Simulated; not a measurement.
Start of a relaxation of InSe on InSe (facing atoms over hollows or bridges):

```yaml
crystal:
  lattice:
    - [4.02908, 0.00000, 0.00000]
    - [-2.01454, 3.48929, 0.00000]
    - [0.00000, 0.00000, 31.86000]
  atoms:
    - { symbol: Se, position: [0.66667, 0.33333, 0.28249] }
    - { symbol: In, position: [0.33333, 0.66667, 0.32266] }
    - { symbol: In, position: [0.33333, 0.66667, 0.41117] }
    - { symbol: Se, position: [0.66667, 0.33333, 0.45135] }
    - { symbol: Se, position: [0.00000, 0.00000, 0.54865] }
    - { symbol: In, position: [0.66667, 0.33333, 0.58883] }
    - { symbol: In, position: [0.66667, 0.33333, 0.67734] }
    - { symbol: Se, position: [0.00000, 0.00000, 0.71751] }
```

These are PBE+D3(BJ) (plane waves to 420 eV, PAW) values and carry that method's errors. No spin–orbit coupling. Its k-point mesh 9×9×1, Fermi–Dirac width 0.01 eV. A dipole correction is on.

Held fixed: the whole cell; free forces relaxed under 0.012 eV/Å.

What does it relax into, and how much energy is released?

The energy falls by 0.009 eV, and the end has space group P3m1, which the start had and the run cannot lower; the largest move of an atom within the cell is 0.081 Å (In2).

```yaml
crystal:
  lattice:
    - [4.02908, 0.00000, 0.00000]
    - [-2.01454, 3.48929, 0.00000]
    - [0.00000, 0.00000, 31.86000]
  atoms:
    - { symbol: Se, position: [0.66667, 0.33333, 0.28461] }
    - { symbol: In, position: [0.33333, 0.66667, 0.32521] }
    - { symbol: In, position: [0.33333, 0.66667, 0.41291] }
    - { symbol: Se, position: [0.66667, 0.33333, 0.45338] }
    - { symbol: Se, position: [0.00000, 0.00000, 0.54659] }
    - { symbol: In, position: [0.66667, 0.33333, 0.58711] }
    - { symbol: In, position: [0.66667, 0.33333, 0.67480] }
    - { symbol: Se, position: [0.00000, 0.00000, 0.71540] }
```
